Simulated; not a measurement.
Functionals compared on a constructed model of the (110) surface of bcc Mo, a pseudomorphic layer of Ag in the host's stacking (bottom of the slab: a bare face, its two planes held), in the program (plane waves, PAW). The structure was relaxed with PBE; the other rows are single points on it. Cutoff 420 eV.

Slab: 7 atoms, 13.9 Å thick at the start with caps and adatoms (thin: gaps and levels are the slab's own); k 14x14x1, smearing 0.1 eV, dipole-corrected; 2 atoms held, the rest relaxed; symmetry of the start imposed; no spin, no spin-orbit, no U. It is one candidate, not shown to be the stable structure of the face. These notes are the PBE run's.

| functional | work function of the top face (eV) | rough cost of the single point |
|---|---|---|
| PBE | 4.39 | – |
| RPBE | (withheld) | very roughly 50 core-seconds |

Some entries are withheld; supply them.


- RPBE, work function of the top face (eV): 4.20

The program is an electronic-structure code.
